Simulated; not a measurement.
Start of a relaxation of GaS on GaS on GaS on GaS (facing S atop S, which symmetry holds and which is mostly a maximum against sliding):

```yaml
crystal:
  lattice:
    - [3.59134, 0.00000, 0.00000]
    - [-1.79567, 3.11019, 0.00000]
    - [0.00000, 0.00000, 45.86000]
  atoms:
    - { symbol: S, position: [0.66667, 0.33333, 0.19625] }
    - { symbol: Ga, position: [0.33333, 0.66667, 0.22002] }
    - { symbol: Ga, position: [0.33333, 0.66667, 0.27366] }
    - { symbol: S, position: [0.66667, 0.33333, 0.29743] }
    - { symbol: S, position: [0.66667, 0.33333, 0.36502] }
    - { symbol: Ga, position: [0.33333, 0.66667, 0.38879] }
    - { symbol: Ga, position: [0.33333, 0.66667, 0.44243] }
    - { symbol: S, position: [0.66667, 0.33333, 0.46620] }
    - { symbol: S, position: [0.66667, 0.33333, 0.53380] }
    - { symbol: Ga, position: [0.33333, 0.66667, 0.55757] }
    - { symbol: Ga, position: [0.33333, 0.66667, 0.61121] }
    - { symbol: S, position: [0.66667, 0.33333, 0.63498] }
    - { symbol: S, position: [0.66667, 0.33333, 0.70257] }
    - { symbol: Ga, position: [0.33333, 0.66667, 0.72634] }
    - { symbol: Ga, position: [0.33333, 0.66667, 0.77998] }
    - { symbol: S, position: [0.66667, 0.33333, 0.80375] }
```

The numbers are results of PBE+D3(BJ) (plane waves to 420 eV, PAW), not measurements. Scalar-relativistic, without spin–orbit coupling. Its k-point mesh 9×9×1, Fermi–Dirac width 0.01 eV. A dipole correction is on.

Held fixed: the whole cell; free forces relaxed under 0.012 eV/Å.

### Question
What does it relax into, and how much energy is released?

### Answer
The energy falls by 0.314 eV, and the end has space group P-6m2, which the start had and the run cannot lower; the largest move of an atom within the cell is 0.859 Å (Ga3).

```yaml
crystal:
  lattice:
    - [3.59134, 0.00000, 0.00000]
    - [-1.79567, 3.11019, 0.00000]
    - [0.00000, 0.00000, 45.86000]
  atoms:
    - { symbol: S, position: [0.66667, 0.33333, 0.17771] }
    - { symbol: Ga, position: [0.33333, 0.66667, 0.20152] }
    - { symbol: Ga, position: [0.33333, 0.66667, 0.25494] }
    - { symbol: S, position: [0.66667, 0.33333, 0.27872] }
    - { symbol: S, position: [0.66667, 0.33333, 0.35897] }
    - { symbol: Ga, position: [0.33333, 0.66667, 0.38273] }
    - { symbol: Ga, position: [0.33333, 0.66667, 0.43613] }
    - { symbol: S, position: [0.66667, 0.33333, 0.45989] }
    - { symbol: S, position: [0.66667, 0.33333, 0.54011] }
    - { symbol: Ga, position: [0.33333, 0.66667, 0.56387] }
    - { symbol: Ga, position: [0.33333, 0.66667, 0.61727] }
    - { symbol: S, position: [0.66667, 0.33333, 0.64103] }
    - { symbol: S, position: [0.66667, 0.33333, 0.72128] }
    - { symbol: Ga, position: [0.33333, 0.66667, 0.74506] }
    - { symbol: Ga, position: [0.33333, 0.66667, 0.79848] }
    - { symbol: S, position: [0.66667, 0.33333, 0.82229] }
```
